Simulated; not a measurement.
Input:

```
Cs4Pb4AuBr11
1.0
    5.87206    -5.87206    -5.87206
   -5.87206     5.87206    -5.87206
    5.87206     5.87206     5.87206
Cs Pb Au Br
4 4 1 11
Direct
  0.50223   0.50000   0.99777
  0.99777   0.99554   0.99777
  0.99777   0.50000   0.50223
  0.50223   0.00446   0.50223
  0.49087   0.50000   0.49087
  0.00000   0.00000   0.50000
  0.00913   0.50000   0.00913
  0.50000   0.00000   0.00000
  0.25000   0.50000   0.25000
  0.75000   0.00000   0.25000
  0.75000   0.50000   0.75000
  0.25000   0.00000   0.75000
  0.74596   0.74986   0.49610
  0.24624   0.25014   0.49610
  0.25376   0.74986   0.00390
  0.75404   0.25014   0.00390
  0.49610   0.25014   0.24624
  0.00390   0.74986   0.25376
  0.00390   0.25014   0.75404
  0.49610   0.74986   0.74596
```

Spin-polarised, with starting moments of sign Cs0 Cs0 Cs0 Cs0 Pb+ Pb0 Pb+ Pb0 Au+ Br0 Br0 Br0 Br0 Br0 Br0 Br0 Br0 Br0 Br0 Br0.

The values are results of PBEsol, without spin-orbit coupling, earlier PAW set, not measurements. k-mesh 3×3×3 (Γ-centred); smearing 0.01 eV (Fermi–Dirac).

### Question
Predict the gap of the supercell and pressure.

### Answer
- Gap of the supercell = 1.31 eV
- Pressure = -0.3 GPa

The magnetic state is the one reached from the starting moments; the real material's order can differ, and small cells can't hold many antiferromagnetic ones. The cell is small, so the values are those of an ordered compound at a high defect concentration; dilute-limit values will differ. The defect started on the symmetric site and kept its symmetry, so it may sit on a saddle. Spin-orbit coupling, missing from the scalar runs, can matter with Au and Pb. Seeded moments were not kept for Au on a Br site. The cell was made from CsPbBr3 in the cubic perovskite structure (space group Pm-3m, No. 221) by this change: Au on a Br site. Many cubic perovskites are stable only at high temperature; tilts and polar distortions were not tested. The defect cell is spin-polarised and ends with 0.0 μB. This is not the structure that CsPbBr3 has at room temperature and ambient pressure.
